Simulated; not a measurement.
The reference is CuCl in the zinc blende structure (space group F-43m, No. 216; a = 5.424 Å).

Levels (PAW): PBE (420 eV, spin-orbit coupling left out); r2SCAN (500 eV, no spin-orbit coupling).

Levels that relaxed their own cell: PBE and r2SCAN.

| level | band gap | lattice parameter a |
|---|---|---|
| PBE | 0.53 eV | 5.424 Å |
| r2SCAN | 0.97 eV | 5.357 Å |

Measured: band gap 3.39 eV (0 K or low temperature; as listed in arXiv:1206.3780); lattice parameter a 5.4093 Å (0 K or low temperature; as listed in arXiv:1206.3780).

Computed minus measured — band gap: PBE -2.86 eV, r2SCAN -2.42 eV (closest: r2SCAN); lattice parameter a: PBE +0.3 %, r2SCAN -1.0 % (closest: PBE). Measured values not marked as corrected hold thermal and zero-point effects that the static-lattice runs lack. A measured gap can be an optical one, lowered by exciton binding.

Stability against distortions was not tested. No Hubbard U is applied. All final runs are without spin polarisation.
